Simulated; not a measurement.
Step 1 of the relaxation of Pb on the Cs site in orthorhombic CsPbBr3, charge +1: positions (Å) and forces (eV/Å). Computed with PBE, PAW (plane waves to 420 eV). 1×2×1 shifted k-points, no spin polarisation. The relaxation began from host sites, with small random moves.

```
80
Lattice="17.0620 0.0000 0.0000 0.0000 11.8935 0.0000 0.0000 0.0000 16.5253" Properties=species:S:1:pos:R:3:forces:R:3 pbc="T T T"
Pb     0.5105     2.9195     8.1070    0.1965    0.0119    0.0309
Cs     3.7599     8.9268     4.0062    0.0636   -0.0028   -0.0739
Cs     4.7757     2.9708     4.2573    0.0778    0.0174   -0.0837
Cs     8.0335     8.9134     0.1332    0.0002    0.0087   -0.0096
Pb    -0.0031    -0.0084     4.1303   -0.0422   -0.0644   -0.3834
Pb     0.0082     5.9455     4.1279   -0.0487    0.0665   -0.3096
Pb     4.2625    -0.0029    -0.0080    0.1258    0.0110    0.0171
Pb     4.2659     5.9433    -0.0083    0.1204   -0.0030   -0.0042
Br     0.1042     8.9283     4.7125   -0.0051   -0.0377    0.0460
Br     1.7391     6.4051     1.6692   -0.0983   -0.0193    0.1555
Br     1.7445    11.4492     1.6728   -0.1047    0.0034    0.1267
Br     2.5135     0.4653     5.7415   -0.1200    0.2562    0.3326
Br     2.5136     5.4801     5.8574   -0.2631   -0.2776    0.0867
Br     4.1513     2.9790     0.5842   -0.0119   -0.0024    0.0024
Br     4.3772     8.9246     7.6731   -0.0564    0.0876    0.0146
Br     6.0049     6.4037     2.4585   -0.0096   -0.0105    0.0248
Br     6.0047    11.4359     2.4664   -0.0128    0.0133    0.0074
Br     6.7779     0.4546     6.5905   -0.1241    0.0088    0.0906
Br     6.7891     5.4995     6.6011   -0.1065   -0.0102    0.0552
Br     8.4176     2.9685     3.5526    0.0002    0.0034    0.0155
Cs     0.5007     2.9722    16.3863    0.0120    0.0033    0.0173
Cs     3.7677     8.9265    12.2673    0.0560   -0.0131    0.0619
Cs     4.7723     2.9800    12.5291    0.0523    0.0013    0.0897
Cs     8.0201     8.9163     8.3917    0.0391   -0.0039    0.0048
Pb    -0.0062     0.0006    12.3875   -0.0676   -0.1950    0.2455
Pb     0.0015     5.9502    12.3858   -0.0783    0.1878    0.2089
Pb     4.2658    -0.0010     8.2537    0.2944   -0.1933    0.0326
Pb     4.2582     5.9429     8.2662    0.3233    0.2564    0.0873
Br     0.1106     8.9279    12.9742    0.0082   -0.0250   -0.0533
Br     1.7384     6.3932     9.9299   -0.0905   -0.1890   -0.1551
Br     1.7414    11.4372     9.9241   -0.0998    0.2515   -0.2085
Br     2.5276     0.4510    14.0575   -0.0867    0.0042   -0.0842
Br     2.5179     5.4869    14.0585   -0.0635    0.0010   -0.0605
Br     4.1304     3.0181     8.8746   -0.6018   -0.1803   -0.1223
Br     4.3793     8.9262    15.9410   -0.0238   -0.0113   -0.0046
Br     6.0097     6.3909    10.7300   -0.0929   -0.0141   -0.0795
Br     6.0055    11.4391    10.7189   -0.1217    0.0364   -0.1318
Br     6.7915     0.4580    14.8603   -0.0349   -0.0101   -0.0094
Br     6.7896     5.4881    14.8617   -0.0408    0.0083    0.0062
Br     8.4216     2.9818    11.8132   -0.0067   -0.0276   -0.0191
Cs     9.0411     2.9738     8.1269    0.0100    0.0036    0.0071
Cs    12.3003     8.9216     4.0067   -0.0513    0.0016   -0.0301
Cs    13.3032     2.9808     4.2585   -0.0868    0.0006   -0.0669
Cs    16.5527     8.9139     0.1305   -0.0093    0.0094   -0.0071
Pb     8.5392     0.0030     4.1291   -0.0077   -0.0309   -0.1028
Pb     8.5343     5.9516     4.1245   -0.0061    0.0068   -0.0589
Pb    12.7891     0.0045    -0.0025   -0.0693   -0.0173   -0.0031
Pb    12.7879     5.9494     0.0001   -0.0787   -0.0023   -0.0452
Br     8.6365     8.9115     4.7124    0.0012    0.0159    0.0027
Br    10.2792     6.4045     1.6619    0.0013   -0.0123    0.0293
Br    10.2803    11.4466     1.6620   -0.0018    0.0044    0.0277
Br    11.0457     0.4474     5.7941    0.0786    0.0092    0.0505
Br    11.0553     5.4983     5.8067    0.0471   -0.0078    0.0146
Br    12.6809     2.9725     0.5799    0.0260   -0.0022    0.0097
Br    12.8976     8.9137     7.6781    0.0570    0.0117   -0.0054
Br    14.5339     6.4028     2.4621    0.1415   -0.0279    0.1358
Br    14.5454    11.4332     2.4619    0.0799    0.0211    0.0855
Br    15.2604     0.4721     6.6002    0.5819    0.4584    0.2022
Br    15.3046     5.4903     6.6530    0.5434   -0.4586    0.1367
Br    16.9540     2.9738     3.5392    0.0155    0.0294    0.1226
Cs     9.0385     2.9657    16.3943   -0.0130    0.0054    0.0035
Cs    12.3023     8.9176    12.2639   -0.0390   -0.0045    0.0224
Cs    13.2948     2.9729    12.5322   -0.0603    0.0047    0.0281
Cs    16.5555     8.9166     8.4006   -0.0387   -0.0159    0.0221
Pb     8.5388     0.0042    12.3928    0.0300   -0.0045    0.0730
Pb     8.5400     5.9459    12.3943    0.0103    0.0135    0.0512
Pb    12.8015     0.0058     8.2580   -0.3726   -0.0735    0.1728
Pb    12.7948     5.9394     8.2577   -0.3154    0.0656    0.1711
Br     8.6299     8.9234    12.9770    0.0051    0.0164   -0.0208
Br    10.2691     6.3972     9.9260    0.0703   -0.0125   -0.0463
Br    10.2750    11.4498     9.9278    0.0618    0.0081   -0.0461
Br    11.0529     0.4545    14.0707   -0.0083   -0.0030   -0.0275
Br    11.0513     5.4907    14.0542    0.0260    0.0042    0.0163
Br    12.6837     2.9666     8.8482    0.0692    0.0013   -0.0050
Br    12.8962     8.9156    15.9440    0.0130    0.0136    0.0038
Br    14.5498     6.3965    10.7221    0.0425   -0.0210   -0.0074
Br    14.5397    11.4483    10.7204    0.0601    0.0224   -0.0115
Br    15.3235     0.4574    14.8590    0.0781    0.0126   -0.1066
Br    15.3194     5.5032    14.8565    0.0733   -0.0211   -0.0892
Br    16.9962     2.9640    11.7685    0.0787    0.0277   -0.6763
```

The cell's energy here lies 1.49 eV above the relaxed end, reached after 10 steps.
